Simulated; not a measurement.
Consider the following.

```
CELL_PARAMETERS angstrom
      3.36661     0.00000     0.00000
     -1.68330     3.06740     0.00000
      0.00000     0.00000    14.18201
ATOMIC_POSITIONS crystal
  Mo 0.33310 0.66619 0.75000
  Mo 0.66690 0.33381 0.25000
  Te 0.33729 0.67457 0.12134
  Te 0.66271 0.32543 0.62134
  Te 0.66271 0.32543 0.87866
  Te 0.33729 0.67457 0.37866
```

No spin polarisation.

The values are results of r2SCAN+rVV10, PAW, 500 eV (spin-orbit coupling left out), earlier PAW set, not measurements. k-mesh 11×11×3 (Γ-centred); smearing 0.05 eV (Fermi–Dirac).

Question: Estimate the hole mass.

Answer: 0.34 mₑ along x, 0.59 mₑ along y, 1.3 mₑ along z (at M).

Question: What electron mass does the calculation give?

Answer: 0.38 mₑ along x, 0.71 mₑ along y, 0.44 mₑ along z (off the special points).

Question: What band gap does the calculation give?

Answer: 0.53 eV.

With Te present, leaving out spin-orbit coupling can change the band edges. The cells carry an imposed strain or load. Effective masses come from finite differences of ±0.01 Å⁻¹. Stability against distortions was not tested. The cell was made from MoTe2 in the 2H-MoS2 type structure (space group P6_3/mmc, No. 194; layered, stacked along the Cartesian z axis) by this change: uniaxial strain ε_xx = −4.95 %.
